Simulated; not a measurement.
Band offset of MgTe/CdTe (111) on CdTe by the potential line-up, from a (111) superlattice of 9 double layers of MgTe and 9 of CdTe (both in the zinc blende type), in-plane lattice that of CdTe; the cell holds Mg9Te18Cd9 (MgTe held in this type, which need not be the stable form). Offsets are the edge of CdTe less that of MgTe.

Levels used, each named beside its values: PBE (plane waves to 420 eV, PAW); HSE06 (plane waves to 420 eV, PAW). Geometries and values that name no level are of the first. No spin–orbit coupling; with elements this heavy it can move edges by tenths of an eV. Its k-point mesh 6×6×1, Fermi–Dirac width 0.01 eV. HSE06 ran on meshes of its own (6×6×2); its edges and gaps are taken over the mesh and over extra points off it, mostly where PBE has its edges.

```json
[
 {"quantity (eV)": "valence edge over the bulk's mean potential (HSE06)", "MgTe": "-0.946", "CdTe": "-0.665"},
 {"quantity (eV)": "conduction edge over the same (HSE06)", "MgTe": "2.004", "CdTe": "0.752"}
]
```

In the superlattice the mean electrostatic potential energy in CdTe lies +0.232 eV against that in MgTe (PBE).

Problem. Work out the offsets and the type of alignment.

Solution. Valence: -0.665 − (-0.946) + (+0.232) = +0.513 eV. Conduction: 0.752 − (2.004) + (+0.232) = -1.020 eV. The junction is type I (straddling).
